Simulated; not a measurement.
InTe on InTe (facing atoms over hollows or bridges; InTe a predicted or substrate-bound sheet, here free), space group P3m1.

The geometry comes from a PBE+D3(BJ) relaxation.

```yaml
crystal:
  lattice:
    - [4.31236, 0.00000, 0.00000]
    - [-2.15618, 3.73461, 0.00000]
    - [0.00000, 0.00000, 32.26000]
  atoms:
    - { symbol: Te, position: [0.66667, 0.33333, 0.27805] }
    - { symbol: In, position: [0.33333, 0.66667, 0.32162] }
    - { symbol: In, position: [0.33333, 0.66667, 0.40806] }
    - { symbol: Te, position: [0.66667, 0.33333, 0.45150] }
    - { symbol: Te, position: [0.00000, 0.00000, 0.54838] }
    - { symbol: In, position: [0.66667, 0.33333, 0.59197] }
    - { symbol: In, position: [0.66667, 0.33333, 0.67842] }
    - { symbol: Te, position: [0.00000, 0.00000, 0.72199] }
```

Level of theory: PBE+D3(BJ) with spin-orbit coupling (plane waves to 420 eV, PAW).  Its k-point mesh 9×9×1, Fermi–Dirac width 0.01 eV. A dipole correction is on.

Question: List the levels next to the gap at Γ of this cell's own (folded) zone, from the top of the valence band (the table ends after a fixed count of bands, which can cut a degenerate set).

Answer: 
| band | E − E_v (eV) |
|---|---|
| v8 | -0.483 |
| v7 | -0.483 |
| v6 | -0.424 |
| v5 | -0.424 |
| v4 | -0.341 |
| v3 | -0.341 |
| v2 | -0.023 |
| v1 | -0.023 |
| c1 | 0.935 |
| c2 | 0.935 |
| c3 | 1.586 |
| c4 | 1.586 |
| c5 | 1.960 |
| c6 | 1.960 |
| c7 | 2.009 |
| c8 | 2.009 |
